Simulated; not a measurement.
**What Mo → Re does to MoSe2**

The reference is MoSe₂ in the 2H-MoS2 type structure (space group P6_3/mmc, No. 194; a = 3.2277 Å, c = 12.3457 Å; layered, stacked along the Cartesian z axis).

One thing is altered: Re takes the place of Mo on all its sites; the structure is relaxed again.

Level of theory: plane-wave PAW DFT at the PBEsol-D3(BJ) level (unnamed code 420 eV), no spin-orbit coupling, earlier PAW set. Γ-centred 17×17×4 mesh, Fermi–Dirac width 0.05 eV, for the changed cell.

```json
[
 {"quantity": "volume per atom", "base": "18.56 Å³", "changed": "17.64 Å³", "shift": "-0.92 Å³"},
 {"quantity": "density", "base": "7.57 g/cm³", "changed": "10.80 g/cm³", "shift": "+3.23 g/cm³"},
 {"quantity": "lattice parameter a", "base": "3.228 Å", "changed": "3.116 Å", "shift": "-0.1113 Å"},
 {"quantity": "c/a ratio", "base": "3.825", "changed": "4.038", "shift": "+0.213"},
 {"quantity": "space group", "base": "P6_3/mmc (No. 194)", "changed": "P6_3/mmc (No. 194)", "shift": "–"},
 {"quantity": "shortest interatomic distance", "base": "2.503 Å", "changed": "2.514 Å", "shift": "+0.011 Å"},
 {"quantity": "band gap", "base": "0.54 eV", "changed": "zero", "shift": "–"}
]
```

Final structure:

```xyz
6
Lattice="3.1164 0.0000 0.0000 -1.5582 2.6989 0.0000 0.0000 0.0000 12.5835" Properties=species:S:1:pos:R:3 pbc="T T T"
Re     0.0000     1.7992     3.1459
Re     1.5582     0.8996     9.4377
Se     0.0000     1.7992     7.6821
Se     1.5582     0.8996     1.3903
Se     1.5582     0.8996     4.9014
Se     0.0000     1.7992    11.1932
```

Whether these cells are dynamically stable was not tested. As relaxed here, ReSe2 is a hypothetical phase, not in the database extracts checked. The final runs are not spin-polarised. ReSe2 has a high density of states at the Fermi level and may be magnetic at this level.
